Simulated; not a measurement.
A geometry from early in the relaxation of Al on the 1x1 (111) surface of fcc Cu, one in a 2x2 cell, started at the site 'bridge Cu-Cu (span 2.6 Å)'.

```
CELL_PARAMETERS angstrom
      5.13360     0.00000     0.00000
     -2.56680     4.44582     0.00000
      0.00000     0.00000    25.50000
ATOMIC_POSITIONS crystal
  Cu 0.16667 0.33333 0.37817
  Cu 0.16667 0.83333 0.37817
  Cu 0.66667 0.33333 0.37817
  Cu 0.66667 0.83333 0.37817
  Cu 0.33333 0.16667 0.45940
  Cu 0.33333 0.66667 0.45940
  Cu 0.83333 0.16667 0.45940
  Cu 0.83333 0.66667 0.45940
  Cu 0.00000 0.00000 0.54060
  Cu 0.00000 0.50000 0.54060
  Cu 0.50000 0.00000 0.54060
  Cu 0.50000 0.50000 0.54060
  Cu 0.16667 0.33333 0.62183
  Cu 0.16667 0.83333 0.62183
  Cu 0.66667 0.33333 0.62183
  Cu 0.66667 0.83333 0.62183
  Al 0.16667 0.08333 0.71046
```

Slab: 17 atoms, 6.2 Å thick at the start under the adsorbate (thin: gaps and levels are the slab's own); k 6x6x1, smearing 0.1 eV, dipole-corrected; one frame; symmetry of the start imposed; no spin, no spin-orbit, no U, no dispersion correction.

**Question.** Which of the free atoms feel forces over three tenths of the largest in PBE, and what are they? Held atoms (counted from 1): 1, 2, 3, 4, 5, 6, 7, 8.

**Answer.** 

| atom | Fx (eV/Å) | Fy | Fz |
|---|---|---|---|
| Al17 | 0.01 | 0.01 | -0.88 |
| Cu16 | 0.05 | 0.03 | 0.28 |
| Cu15 | -0.06 | -0.03 | 0.27 |
| Cu13 | -0.01 | 0.01 | 0.27 |
| Cu14 | 0.00 | -0.02 | 0.27 |
